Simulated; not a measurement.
# Response to strain in HfO2

Start from HfO₂ in the fluorite structure (space group Fm-3m, No. 225; a = 5.044 Å). Axes: x, y, z lie along the cube axes.

Strains are applied to the cell and any free atomic positions relax.

Method: PBEsol, PAW, cutoff 420 eV, no SOC.

Candidates:
(a) uniaxial strain ε_zz = +1.50 %
(b) uniaxial strain ε_zz = −2.50 %
(c) uniaxial strain ε_zz = −0.50 %
(d) uniaxial strain ε_zz = −2.00 %

Notes on the quantities. energy relative to the base: free energy F.

Question: Order them by energy relative to the base, lowest first.

Answer: (c) uniaxial strain ε_zz = −0.50 % (+0.5 meV/atom), (a) uniaxial strain ε_zz = +1.50 % (+4.3 meV/atom), (d) uniaxial strain ε_zz = −2.00 % (+8.0 meV/atom), (b) uniaxial strain ε_zz = −2.50 % (+13 meV/atom)

Stability against distortions was not tested. This is not the structure that HfO2 has at room temperature and ambient pressure.
